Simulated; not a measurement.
ZnS (R3m, No. 160, 36 atoms in the cell; start mp-1201158; a measured phase of this formula has another space group), treated with PBEsol (plane waves, PAW).

Numerical settings: plane-wave cutoff 520 eV, 8×8×8 k mesh, Fermi–Dirac smearing 0.01 eV, scalar-relativistic PAW data made under PBE.

Cell (relaxed at this level):

Space group R3m, hexagonal axes (No. 160); a = 3.786 Å, b = 3.786 Å, c = 167.201 Å, α = 90.00°, β = 90.00°, γ = 120.00°

| atom | site | symmetry | x | y | z |
|---|---|---|---|---|---|
| Zn | 3a | 3m | 0.0000 | 0.0000 | 0.0000 |
| Zn | 3a | 3m | 0.0000 | 0.0000 | 0.9444 |
| Zn | 3a | 3m | 0.0000 | 0.0000 | 0.8889 |
| Zn | 3a | 3m | 0.0000 | 0.0000 | 0.8519 |
| Zn | 3a | 3m | 0.0000 | 0.0000 | 0.7593 |
| Zn | 3a | 3m | 0.0000 | 0.0000 | 0.7222 |
| Zn | 3a | 3m | 0.0000 | 0.0000 | 0.6296 |
| Zn | 3a | 3m | 0.0000 | 0.0000 | 0.5741 |
| Zn | 3a | 3m | 0.0000 | 0.0000 | 0.5000 |
| Zn | 3a | 3m | 0.0000 | 0.0000 | 0.4630 |
| Zn | 3a | 3m | 0.0000 | 0.0000 | 0.4074 |
| Zn | 3a | 3m | 0.0000 | 0.0000 | 0.3519 |
| Zn | 3a | 3m | 0.0000 | 0.0000 | 0.3148 |
| Zn | 3a | 3m | 0.0000 | 0.0000 | 0.2593 |
| Zn | 3a | 3m | 0.0000 | 0.0000 | 0.2037 |
| Zn | 3a | 3m | 0.0000 | 0.0000 | 0.1482 |
| Zn | 3a | 3m | 0.0000 | 0.0000 | 0.1111 |
| Zn | 3a | 3m | 0.0000 | 0.0000 | 0.0370 |
| S | 3a | 3m | 0.0000 | 0.0000 | 0.9861 |
| S | 3a | 3m | 0.0000 | 0.0000 | 0.9306 |
| S | 3a | 3m | 0.0000 | 0.0000 | 0.8751 |
| S | 3a | 3m | 0.0000 | 0.0000 | 0.8380 |
| S | 3a | 3m | 0.0000 | 0.0000 | 0.7454 |
| S | 3a | 3m | 0.0000 | 0.0000 | 0.7083 |
| S | 3a | 3m | 0.0000 | 0.0000 | 0.6157 |
| S | 3a | 3m | 0.0000 | 0.0000 | 0.5602 |
| S | 3a | 3m | 0.0000 | 0.0000 | 0.4862 |
| S | 3a | 3m | 0.0000 | 0.0000 | 0.4491 |
| S | 3a | 3m | 0.0000 | 0.0000 | 0.3935 |
| S | 3a | 3m | 0.0000 | 0.0000 | 0.3380 |
| S | 3a | 3m | 0.0000 | 0.0000 | 0.3009 |
| S | 3a | 3m | 0.0000 | 0.0000 | 0.2454 |
| S | 3a | 3m | 0.0000 | 0.0000 | 0.1898 |
| S | 3a | 3m | 0.0000 | 0.0000 | 0.1343 |
| S | 3a | 3m | 0.0000 | 0.0000 | 0.0972 |
| S | 3a | 3m | 0.0000 | 0.0000 | 0.0232 |
(The calculation used a cell of 36 atoms; values per cell refer to that cell.)

**Question.** Estimate the band gap that the calculation returns.

**Answer.** 
- band gap: 2.11 eV (direct)

Computed values are for the static lattice.

Computing time: very roughly 21 core-minutes.

A start named mp-… is a Materials Project structure, which need not be a measured phase.

The program is an electronic-structure code.
